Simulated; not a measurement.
## Response to strain in SnTe

Base system: SnTe in the rock salt structure (space group Fm-3m, No. 225).

```yaml
crystal:
  lattice:
    - [0.00000, 3.18483, 3.18483]
    - [3.18483, 0.00000, 3.18483]
    - [3.18483, 3.18483, 0.00000]
  atoms:
    - { symbol: Sn, position: [0.00000, 0.00000, 0.00000] }
    - { symbol: Te, position: [0.50000, 0.50000, 0.50000] }
```

Cartesian axes are those of the cell as printed.

Each strain stretches the relaxed base cell along z, with the other cell strains held at zero. Symmetry keeps the atoms on their centred sites, so the off-centre (ferroelectric) shift that SnTe can show at low temperature is left out.

The values are results of r2SCAN (plane waves to 500 eV, PAW, no spin-orbit coupling), not measurements.

Candidates:
(a) uniaxial strain ε_zz = +1.00 %
(b) uniaxial strain ε_zz = +3.00 %
(c) uniaxial strain ε_zz = +2.00 %
(d) uniaxial strain ε_zz = +1.50 %

Notes on the quantities. energy relative to the base: free energy F.

**Question.** Roughly how far does each strain raise the energy above the base, in meV/atom? List them lowest first.

**Answer.** (a) uniaxial strain ε_zz = +1.00 % (+1.2 meV/atom), (d) uniaxial strain ε_zz = +1.50 % (+2.7 meV/atom), (c) uniaxial strain ε_zz = +2.00 % (+4.7 meV/atom), (b) uniaxial strain ε_zz = +3.00 % (+10 meV/atom)

No phonon test of stability was made.

The program is a first-principles code.
